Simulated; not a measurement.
Step 8 of the relaxation of P on the Sr site + O vacancy in rock-salt SrO, charge +2: positions (Å) and forces (eV/Å). The numbers are results of PBE, PAW (plane waves to 420 eV), not measurements. 2×2×2 shifted k-points, spin-polarised from a moment of 1 μB. The relaxation began from the geometry relaxed at the charge before, with small random moves.

```
63
Lattice="10.3905 0.0000 0.0000 0.0000 10.3905 0.0000 0.0000 0.0000 10.3905" Properties=species:S:1:pos:R:3:forces:R:3 pbc="T T T"
P      0.2501     0.2696     0.2181    0.5373    1.3657   -0.0461
Sr     0.0104     2.7120     2.6242    0.0456    0.1291    0.2614
Sr     2.7200    -0.0017     2.6551    0.0431   -0.0483    0.0933
Sr     2.6312     2.6673    -0.0110    0.3318    0.1643   -0.0112
O      0.1090     2.1545     0.0769   -0.1774   -1.1942   -0.0027
O      1.8462     0.1098    -0.0280    0.0597   -0.0130    0.2173
O      2.5786     2.5433     2.5610   -0.0184    0.0881   -0.0036
Sr    -0.0286    -0.0077     5.2572    0.0612   -0.0883    0.0774
Sr     0.0261     2.5172     7.8084    0.0085   -0.0649   -0.2721
Sr     2.5750    -0.0030     7.6780   -0.1271   -0.0571    0.0539
Sr     2.6229     2.6190     5.1917   -0.0001   -0.1282   -0.0104
O      0.0297     0.0027     7.5799   -0.0842    0.1171   -0.2035
O      0.0230     2.5602     5.1448    0.0146    0.0729   -0.0339
O      2.5679     0.0006     5.1103    0.0325    0.0299    0.0236
O      2.6118     2.5691     7.8075   -0.0541    0.0563    0.0274
Sr    -0.0127     5.2105    -0.0386    0.0778    0.5256    0.0209
Sr     0.0008     7.6538     2.5834    0.0571    0.1056   -0.2077
Sr     2.6510     5.1969     2.6170   -0.0492    0.0428   -0.1110
Sr     2.5685     7.7309    -0.0122   -0.1749    0.0754    0.0126
O      0.0207     5.1793     2.5426    0.0064   -0.1516    0.0086
O      0.0521     7.9982     0.0593   -0.1227   -1.1089   -0.0751
O      2.5573     5.1920     0.0054   -0.0179   -0.1245   -0.0074
O      2.5785     7.8525     2.5610    0.0436   -0.0660    0.0683
Sr     0.0188     5.1961     5.2625   -0.1195    0.0754   -0.0296
Sr     0.0173     7.8592     7.8442    0.0351    0.1765    0.1751
Sr     2.6288     5.1962     7.7646   -0.0186    0.0577    0.1158
Sr     2.6148     7.7694     5.1879   -0.0491    0.1267    0.0025
O      0.0336     5.1808     7.8519   -0.0121   -0.1332   -0.0620
O      0.0198     7.8182     5.1356    0.0139   -0.0661   -0.0063
O      2.6021     5.1928     5.1744    0.0170   -0.0301    0.0231
O      2.6084     7.8200     7.8035    0.0221   -0.0315   -0.0358
Sr     5.2297    -0.0064    -0.0650   -0.0603   -0.0776    0.0353
Sr     5.2186     2.6257     2.5927   -0.0510   -0.0629    0.0162
Sr     7.6457    -0.0095     2.5468   -0.0049   -0.0628   -0.0582
Sr     7.8211     2.4998     0.0051   -0.2848   -0.0080   -0.0344
O      5.1385     0.0001     2.5526    0.0789    0.0289    0.0247
O      5.1688     2.5684     0.0052   -0.0033    0.0459   -0.0072
O      7.5332     0.0013     0.0091   -0.0585    0.1417    0.0056
O      7.8533     2.5528     2.5839    0.0360    0.0160   -0.0751
Sr     5.2509    -0.0053     5.2317   -0.0950   -0.0283   -0.0212
Sr     5.2284     2.5967     7.7857   -0.0448   -0.0287   -0.0002
Sr     7.8537    -0.0106     7.8562    0.1120   -0.0430    0.0520
Sr     7.8110     2.5850     5.2048    0.0126    0.0275   -0.0070
O      5.1422    -0.0006     7.7896    0.0424    0.0265   -0.0296
O      5.2146     2.5839     5.1776   -0.0062    0.0375    0.0125
O      7.8235    -0.0020     5.1217   -0.0646    0.0277   -0.0138
O      7.8453     2.5700     7.8167    0.0309    0.0296    0.0679
Sr     5.2651     5.1989    -0.0211   -0.0952    0.0897   -0.0133
Sr     5.2106     7.7606     2.5866   -0.0315    0.0580   -0.0369
Sr     7.7800     5.1909     2.5946    0.0414    0.0641    0.0460
Sr     7.8472     7.8760     0.0004    0.2203    0.1164    0.0163
O      5.2044     5.1916     2.5762    0.0276   -0.0351    0.0267
O      5.1516     7.8172     0.0039   -0.0038   -0.0410   -0.0094
O      7.8761     5.1804     0.0151   -0.0830   -0.1465   -0.0105
O      7.8445     7.8301     2.5844   -0.0682   -0.0203    0.0315
Sr     5.2295     5.1934     5.2105    0.0708    0.0439    0.0145
Sr     5.2241     7.7890     7.7894   -0.0649    0.0187    0.0476
Sr     7.8207     5.1925     7.8094    0.0034    0.0461   -0.0690
Sr     7.8133     7.7979     5.2042    0.0484   -0.0396   -0.0295
O      5.2171     5.1917     7.8040    0.0070   -0.0355   -0.0250
O      5.2109     7.8004     5.1762   -0.0087   -0.0322    0.0143
O      7.8317     5.1902     5.1887   -0.0195   -0.0358    0.0008
O      7.8359     7.8077     7.8098   -0.0661   -0.0246   -0.0328
```

The cell's energy here lies 0.92 eV above the relaxed end, reached after 14 steps.
